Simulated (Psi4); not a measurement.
Psi4 1.11, unrestricted WB97X/def2-svp: Mn(F)(fmdH)(OH2)2 ([OH2]->[Mn]1(<-[OH2])([F])[NH]C=[NH]->1), charge 0, multiplicity 6, 14 atoms. The geometry is a generated start, not checked to be a minimum at this level.

| Property | Value |
|---|---|
| task | energy |
| method | wb97x |
| basis | def2-svp |
| memory | 3 GB |
| maxiter | 100 |
| keys of the molecule block | symmetry c1 |
| scf_type | df (default) |
| e_convergence | 1e-06 (default) |
| d_convergence | 1e-06 (default) |
| dft_radial_points | 75 (default) |
| dft_spherical_points | 302 (default) |
| basis functions | 150 |
| grid points | 301046 |

```xyz
14

Mn     0.3081     0.6368     0.0473
F      1.3321     1.8058    -0.9825
C      1.2515    -1.5571     0.9120
N      1.1109    -0.4952     1.6699
N      0.6363    -1.5656    -0.2533
H      1.8416    -2.4230     1.2482
H      1.5919    -0.5482     2.5595
H      0.8348    -2.3916    -0.8089
O     -1.5793     0.0852    -1.5172
H     -1.5803    -0.8571    -1.3054
H     -1.0912     0.1808    -2.3434
O     -1.4653     2.1687     0.5657
H     -2.1498     1.9655    -0.0873
H     -1.0412     2.9951     0.2954
```

Charge 0 and multiplicity 6 are set for this test and not shown to be the ground state.

With the defaults (scf_initial_accelerator = adiis, diis = true, damping_percentage = 0, soscf = false, soscf_start_convergence = 0.01, guess = auto, which took SAD, diis_max_vecs = 10, level_shift = 0, level_shift_cutoff = 0.01) it converges in 14 SCF iterations. One run each on 2 threads, with these changes:
- soscf = true, soscf_start_convergence = 0.001
- level_shift = 0.1, level_shift_cutoff = 0.001
- soscf = true
- scf_initial_accelerator = none
- diis_max_vecs = 20
- guess = gwh
- scf_initial_accelerator = none, diis = false, damping_percentage = 60
- guess = core
- guess = sap

Task: Which of these changes keep the SCF from converging, or lead it to another solution?

Result: No convergence: scf_initial_accelerator = none; scf_initial_accelerator = none, diis = false, damping_percentage = 60 (the run ends without SCF convergence in 100 iterations). The rest reach the solution of the defaults.

| setting | SCF iterations | JK calls | end |
|---|---|---|---|
| soscf = true | 8 | 29 | same solution |
| soscf = true, soscf_start_convergence = 0.001 | 10 | 26 | same solution |
| the defaults | 14 | 15 | same solution |
| diis_max_vecs = 20 | 14 | 15 | same solution |
| guess = sap | 14 | 14 | same solution |
| guess = gwh | 19 | 19 | same solution |
| guess = core | 20 | 20 | same solution |
| level_shift = 0.1, level_shift_cutoff = 0.001 | 32 | 33 | same solution |
| scf_initial_accelerator = none | 100 | 101 | no convergence |
| scf_initial_accelerator = none, diis = false, damping_percentage = 60 | 100 | 101 | no convergence |

An SOSCF iteration holds several JK calls; a Hückel guess adds calls on atoms. 2 further runs of the study ended by our limits or in an error and are left out.
